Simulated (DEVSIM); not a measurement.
System: TiN/Ta2O5/SiO2/p-Si capacitor, at 250 K.

```
layer (left to right)  material  thickness (nm)  Na (cm⁻³)
---------------------  --------  --------------  ---------
1                         Ta2O5            2.40          -
2                          SiO2           0.780          -
3                            Si            9900     3.4e15
```

Metal gate on the left, work function 4.7 eV. Fixed charge at the semiconductor interface 0 cm⁻² (in units of +e); no interface traps.

The device is made up for the run: typed textbook-type constants, with dimensions and the other settings drawn at random. Values at 300 K; Nc and Nv go as T^1.5, mobilities as T to minus their exponent, the gap by Varshni's rule with the affinity fixed.

```
parameter         Ta2O5  SiO2        Si
----------------  -----  ----  --------
gap (eV)            4.4     9     1.124
affinity (eV)       3.3   0.9      4.05
permittivity         24   3.9      11.7
Nc (cm⁻³)             -     -   2.86e19
Nv (cm⁻³)             -     -    3.1e19
Varshni α (eV/K)      -     -  0.000473
Varshni β (K)         -     -       636
```

DEVSIM, 1D Poisson equation in equilibrium, Boltzmann statistics, complete ionisation; no quantum confinement or tunnelling. Metal contacts follow the ideal Schottky-Mott rule: no Fermi-level pinning, no interface dipoles.

The substrate doping was swept, all else fixed.

```
substrate doping (cm^-3)  flat-band voltage (V)  threshold voltage (band bending 2φF) (V)  minimum of the low-frequency capacitance (μF/cm²)
------------------------  ---------------------  ----------------------------------------  -------------------------------------------------
1.7e14                                    -0.23                                      0.40                                            0.00531
3.4e14                                    -0.25                                      0.41                                            0.00737
6.8e14                                    -0.26                                      0.43                                             0.0102
1.7e15                                    -0.28                                      0.45                                             0.0159
3.4e15                                    -0.30                                      0.47                                             0.0212
6.8e15                                    -0.31                                      0.49                                             0.0291
```

From the first row to the last the flat-band voltage goes from -0.23 to -0.31. From the first row to the last the threshold voltage (band bending 2φF) goes from 0.40 to 0.49.
